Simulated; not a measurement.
Consider HgTe in the zinc blende structure (space group F-43m, No. 216).

```xyz
2
Lattice="0.0000 3.2175 3.2175 3.2175 0.0000 3.2175 3.2175 3.2175 0.0000" Properties=species:S:1:pos:R:3 pbc="T T T"
Hg     0.0000     0.0000     0.0000
Te     1.6087     1.6087     1.6087
```

Cartesian axes are those of the cell as printed.

Level of theory: LDA, PAW, 420 eV (no SOC).

Base values:

The pressure is 0.0 GPa and the band gap comes out as zero. The shortest interatomic distance comes out as 2.786 Å.

It is then changed as follows: a pure shear with ε_xy = ε_yx = 0.0057; the atoms relax in the strained cell.

Q: What happens to the energy relative to the base?

A: The energy grows by 0.3 meV/atom.

Q: Estimate the effect on the pressure.

A: The pressure (mean of the normal stresses, compression positive) remains 0.0 GPa.

Q: Predict the new band gap.

A: The band gap is still zero.

Q: What happens to the shortest interatomic distance?

A: The shortest interatomic distance hardly moves (from 2.786 Å to 2.785 Å).

Spin-orbit coupling, missing from the scalar runs, can matter with Hg and Te. Stability against distortions was not tested. The final runs are not spin-polarised. Gaps under 0.05 eV, about the width of the smearing, are given as zero. Zinc blende HgTe is a zero-gap semimetal in reality too: cubic symmetry makes its highest filled and lowest empty bands touch at Γ. The shear lifts this degeneracy, here by only about 0.03 eV at Γ, which leaves an indirect gap of about 0.01 eV.
